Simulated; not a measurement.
The parent structure is MgS in the rock salt structure (space group Fm-3m, No. 225; a = 5.230 Å). Axes: x, y, z lie along the cube axes.

Level of theory: PBE, PAW, cutoff 420 eV, no spin-orbit coupling.

For the base:

* **Band gap**: 2.76 eV
* **Smallest direct gap**: 3.60 eV
* **Shortest interatomic distance**: 2.615 Å

Now apply this change: a free-standing slab of 2 layers (4 atoms, 2 a layer) is cut normal to the z axis, with 15 Å of vacuum and the in-plane cell held at bulk.

Question: Estimate the effect on the band gap.

Answer: The band gap goes up by 0.44 eV (2.76 eV → 3.20 eV).

Question: What does the calculation give for the gap character after the change?

Answer: The gap character is indirect, Γ–X (64 % along) → Γ.

Question: What does the calculation give for the excess energy per area of both faces after the change?

Answer: The excess energy per area of both faces (slab less bulk energy over the cell's area: twice a surface energy) comes out as 0.71 J/m².

Question: How does this affect the smallest direct gap?

Answer: The smallest direct gap decreases by 0.32 eV to 3.28 eV.

Question: Estimate the effect on the shortest interatomic distance.

Answer: The shortest interatomic distance shrinks by 0.084 Å, from 2.615 Å to 2.531 Å.

Slab and bulk use different k-meshes, which limits the precision of the excess energy. No phonon test of stability was made. k-point labels follow each cell's own Brillouin zone.
